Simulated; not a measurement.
# BeS: uniaxial strain ε_yy = −5.85 %

Start from BeS in the zinc blende structure (space group F-43m, No. 216; a = 4.8683 Å). Axes: x, y, z lie along the cube axes.

It is then changed as follows: uniaxial strain ε_yy = −5.85 %, all other strain components held at zero, atoms relaxed at fixed cell.

Calculations: r2SCAN, no SOC, earlier PAW set. Settings: 12×12×12 k-points, 0.05 eV Fermi–Dirac smearing.

```json
[
 {"quantity": "volume per atom", "base": "14.42 Å³", "changed": "13.58 Å³", "shift": "-0.84 Å³"},
 {"quantity": "shortest interatomic distance", "base": "3.984 bohr", "changed": "3.907 bohr", "shift": "-0.0761 bohr"},
 {"quantity": "energy relative to the base (free energy F)", "base": "0 meV/atom", "changed": "+26 meV/atom", "shift": "+26 meV/atom"},
 {"quantity": "pressure (mean of the normal stresses, compression positive)", "base": "0.0 kbar", "changed": "65.2 kbar", "shift": "+65.2 kbar"},
 {"quantity": "band gap", "base": "3.59 eV", "changed": "2.92 eV", "shift": "-0.67 eV"},
 {"quantity": "gap character", "base": "–", "changed": "indirect, Γ → M", "shift": "–"},
 {"quantity": "electron mass", "base": "0.79 mₑ along k, 0.29 mₑ across (at X)", "changed": "0.69 mₑ along k, 0.30 mₑ across (at M)", "shift": "–"},
 {"quantity": "valence-band top at Γ (three highest levels, from the VBM)", "base": "0.00, 0.00, 0.00 eV", "changed": "0.00, -0.31, -0.31 eV", "shift": "–"},
 {"quantity": "stress (xx, yy, zz, yz, xz, xy; compression positive)", "base": "–", "changed": "(4.65, 10.26, 4.65, 0.00, 0.00, 0.00) GPa", "shift": "–"}
]
```

Final structure:

```yaml
crystal:
  lattice:
    - [0.00000, 2.29175, 2.43415]
    - [2.43415, 0.00000, 2.43415]
    - [2.43415, 2.29175, 0.00000]
  atoms:
    - { symbol: S, position: [0.75000, 0.75000, 0.75000] }
    - { symbol: Be, position: [0.00000, 0.00000, 0.00000] }
```

Masses are band curvatures over ±0.01 Å⁻¹ around the edge. Along k means along the line from Γ to the band edge. Stability against distortions was not tested. k-point labels follow each cell's own Brillouin zone.
